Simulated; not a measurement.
Starting geometry of a relaxation of a model of amorphous Si120O60, as a machine-learned potential (CHGNet) left it. It is a model cell: composition and starting density were chosen by hand, and all elements were melted together. Formal charges leave 360 electrons over.

```
CELL_PARAMETERS angstrom
     15.06744     0.00000     0.00000
      0.00000    15.06744     0.00000
      0.00000     0.00000    15.06744
ATOMIC_POSITIONS crystal
  Si 0.05421 0.26748 0.20784
  Si 0.02920 0.46595 0.38520
  Si 0.67659 0.13647 0.35000
  Si 0.05315 0.88684 0.21233
  Si 0.78997 0.96224 0.11517
  Si 0.89544 0.76016 0.64670
  Si 0.71303 0.39600 0.98169
  Si 0.32891 0.90542 0.97647
  Si 0.82082 0.80441 0.12712
  Si 0.28009 0.85721 0.12276
  Si 0.92878 0.79532 0.24012
  Si 0.13018 0.07911 0.08541
  Si 0.18666 0.74297 0.06095
  Si 0.05191 0.90144 0.83599
  Si 0.06475 0.83866 0.06171
  Si 0.83004 0.82583 0.35767
  Si 0.09046 0.97016 0.98145
  Si 0.00850 0.03368 0.76867
  Si 0.98245 0.61615 0.39879
  Si 0.16388 0.76161 0.40175
  Si 0.03621 0.51697 0.87264
  Si 0.29370 0.43659 0.02301
  Si 0.36284 0.39237 0.45901
  Si 0.34490 0.77587 0.46321
  Si 0.52730 0.32533 0.92269
  Si 0.47777 0.87728 0.93007
  Si 0.68868 0.68859 0.44145
  Si 0.20986 0.95191 0.87681
  Si 0.40940 0.33086 0.74151
  Si 0.26705 0.01605 0.12026
  Si 0.20250 0.85854 0.26445
  Si 0.35697 0.07078 0.35911
  Si 0.23849 0.70419 0.26912
  Si 0.08540 0.66572 0.50873
  Si 0.54976 0.11181 0.44440
  Si 0.40274 0.24035 0.14283
  Si 0.21916 0.59126 0.51956
  Si 0.72164 0.27802 0.58672
  Si 0.32871 0.46569 0.73602
  Si 0.67552 0.83331 0.31768
  Si 0.73851 0.93337 0.87730
  Si 0.85151 0.39879 0.29926
  Si 0.45062 0.71103 0.56087
  Si 0.81261 0.05761 0.36374
  Si 0.03928 0.61870 0.64570
  Si 0.13465 0.87284 0.70166
  Si 0.61372 0.29947 0.16296
  Si 0.62169 0.54531 0.22396
  Si 0.53740 0.22651 0.04669
  Si 0.90365 0.25027 0.16697
  Si 0.36080 0.79562 0.86272
  Si 0.74880 0.09203 0.67188
  Si 0.48330 0.32205 0.24617
  Si 0.85583 0.97189 0.96960
  Si 0.35336 0.93287 0.63370
  Si 0.13835 0.03876 0.67046
  Si 0.06124 0.04026 0.47605
  Si 0.47623 0.09649 0.11265
  Si 0.71289 0.32055 0.42658
  Si 0.67095 0.57720 0.59756
  Si 0.52122 0.98058 0.82231
  Si 0.60502 0.47927 0.42854
  Si 0.23631 0.46531 0.60390
  Si 0.03174 0.03964 0.19831
  Si 0.92863 0.98739 0.53847
  Si 0.65311 0.05969 0.85200
  Si 0.52212 0.23822 0.60826
  Si 0.12383 0.81547 0.55076
  Si 0.40754 0.10726 0.71080
  Si 0.09357 0.25573 0.77862
  Si 0.85533 0.49410 0.75880
  Si 0.88857 0.27038 0.01137
  Si 0.96347 0.26676 0.69612
  Si 0.45253 0.64327 0.42012
  Si 0.28023 0.87698 0.75774
  Si 0.25353 0.44763 0.87300
  Si 0.25751 0.89333 0.51731
  Si 0.47328 0.57306 0.63047
  Si 0.84346 0.69860 0.44486
  Si 0.10275 0.65088 0.82656
  Si 0.28377 0.28372 0.05149
  Si 0.36349 0.48745 0.27779
  Si 0.74423 0.58155 0.89338
  Si 0.14321 0.63356 0.17122
  Si 0.64986 0.43646 0.11545
  Si 0.90247 0.07221 0.66477
  Si 0.15687 0.37639 0.25168
  Si 0.73198 0.83143 0.76182
  Si 0.97171 0.43903 0.57711
  Si 0.59062 0.69221 0.85055
  Si 0.91366 0.11905 0.97074
  Si 0.13514 0.23515 0.07595
  Si 0.09069 0.14276 0.29862
  Si 0.85960 0.68660 0.03077
  Si 0.34647 0.11088 0.21135
  Si 0.66554 0.96070 0.54020
  Si 0.71719 0.00913 0.24743
  Si 0.18289 0.48383 0.13033
  Si 0.53408 0.82422 0.61799
  Si 0.04638 0.46252 0.06026
  Si 0.11495 0.38384 0.86104
  Si 0.54216 0.74803 0.98796
  Si 0.27480 0.69062 0.94266
  Si 0.04106 0.32500 0.98700
  Si 0.89957 0.08305 0.12811
  Si 0.95552 0.84802 0.94830
  Si 0.99469 0.87113 0.61716
  Si 0.04088 0.14010 0.87480
  Si 0.29730 0.64107 0.39740
  Si 0.90313 0.54758 0.17867
  Si 0.31529 0.17962 0.94383
  Si 0.68409 0.73059 0.14978
  Si 0.99707 0.65074 0.24628
  Si 0.46475 0.50562 0.48863
  Si 0.29484 0.92812 0.37137
  Si 0.19709 0.10784 0.87884
  Si 0.21621 0.16157 0.73642
  Si 0.37134 0.05117 0.00830
  Si 0.23973 0.19433 0.30396
  Si 0.80157 0.94269 0.46091
  O  0.66405 0.75068 0.79161
  O  0.44384 0.42757 0.23648
  O  0.57988 0.56320 0.65795
  O  0.29335 0.15840 0.39464
  O  0.95090 0.67095 0.67989
  O  0.44807 0.31316 0.63820
  O  0.63162 0.36380 0.91371
  O  0.70055 0.24068 0.35550
  O  0.73892 0.16776 0.59327
  O  0.70269 0.11683 0.76634
  O  0.61586 0.37118 0.42131
  O  0.36302 0.04280 0.63520
  O  0.68484 0.62836 0.18884
  O  0.28236 0.39194 0.53469
  O  0.45952 0.90178 0.63114
  O  0.01890 0.51165 0.64432
  O  0.20295 0.65154 0.86850
  O  0.78754 0.38848 0.38657
  O  0.61813 0.86578 0.55959
  O  0.64887 0.93644 0.29870
  O  0.65468 0.10180 0.24583
  O  0.93776 0.49659 0.83158
  O  0.78997 0.57523 0.79472
  O  0.61744 0.28705 0.62234
  O  0.63606 0.78619 0.22862
  O  0.62750 0.74214 0.05765
  O  0.67214 0.50659 0.51293
  O  0.84089 0.31205 0.23549
  O  0.48570 0.31246 0.81921
  O  0.03651 0.43447 0.48865
  O  0.63802 0.59730 0.87774
  O  0.82503 0.78497 0.72594
  O  0.49870 0.15336 0.67323
  O  0.93309 0.17948 0.63970
  O  0.85103 0.59779 0.09794
  O  0.83430 0.49287 0.24537
  O  0.11912 0.06863 0.56371
  O  0.70109 0.00087 0.63540
  O  0.79169 0.32158 0.98626
  O  0.32939 0.18465 0.72613
  O  0.02636 0.53682 0.98200
  O  0.66054 0.67519 0.54681
  O  0.40998 0.54262 0.71361
  O  0.32428 0.43349 0.36509
  O  0.75838 0.48616 0.94194
  O  0.23353 0.30284 0.28976
  O  0.52085 0.19758 0.50678
  O  0.43672 0.05232 0.79919
  O  0.98387 0.34161 0.62044
  O  0.45947 0.07969 0.39467
  O  0.58870 0.02939 0.50376
  O  0.85135 0.72973 0.55216
  O  0.96797 0.47068 0.13569
  O  0.78658 0.66304 0.95053
  O  0.63690 0.52473 0.33332
  O  0.63574 0.77973 0.40363
  O  0.05613 0.12155 0.40477
  O  0.12118 0.44111 0.33369
  O  0.95160 0.40626 0.33965
  O  0.11844 0.63497 0.71872
```

These are PBE, scalar-relativistic without spin-orbit coupling (plane waves to 420 eV, PAW) values and carry that method's errors. Sampling: the zone centre alone; Fermi-Dirac width 0.02 eV; no spin polarisation. The cell may change its shape at fixed volume.

Neighbours within Si-Si 2.60 Å, Si-O 2.02 Å, O-O 1.58 Å count as bonded. Two cations that share two anions don't count as bonded, nor two that share one unless they lie closer than Si-Si 2.38 Å.

Task: What does the relaxation do?

Result: The energy falls by 156 meV/atom in 108 steps, and the largest force component goes from 1.39 to 0.027 eV/Å. Self-consistency was reached. Stress components of up to 1.6 GPa stay. Mean coordination at one set of cut-offs (Si counts both Si and O neighbours): Si 3.77 to 3.84, O 2.00 to 2.02. A later run seeded with moments lost them.

Task: Which 12 atoms move most, and how (Å, apart from the cell's own change and a common shift)?

Result: 
```json
[
 {"atom": "Si31", "dx": "2.58", "dy": "0.62", "dz": "-0.94"},
 {"atom": "Si76", "dx": "-0.34", "dy": "-2.30", "dz": "-0.90"},
 {"atom": "O155", "dx": "1.63", "dy": "1.44", "dz": "-0.94"},
 {"atom": "Si70", "dx": "-2.28", "dy": "0.36", "dz": "0.11"},
 {"atom": "Si22", "dx": "0.17", "dy": "-2.00", "dz": "-1.06"},
 {"atom": "Si80", "dx": "1.53", "dy": "-1.26", "dz": "-0.96"},
 {"atom": "Si110", "dx": "1.46", "dy": "1.21", "dz": "-1.06"},
 {"atom": "Si18", "dx": "-0.05", "dy": "1.89", "dz": "-0.60"},
 {"atom": "Si10", "dx": "1.32", "dy": "-1.45", "dz": "-0.06"},
 {"atom": "O169", "dx": "-1.67", "dy": "1.00", "dz": "0.17"},
 {"atom": "Si103", "dx": "0.36", "dy": "0.99", "dz": "-1.64"},
 {"atom": "Si95", "dx": "1.43", "dy": "-1.20", "dz": "-0.37"}
]
```
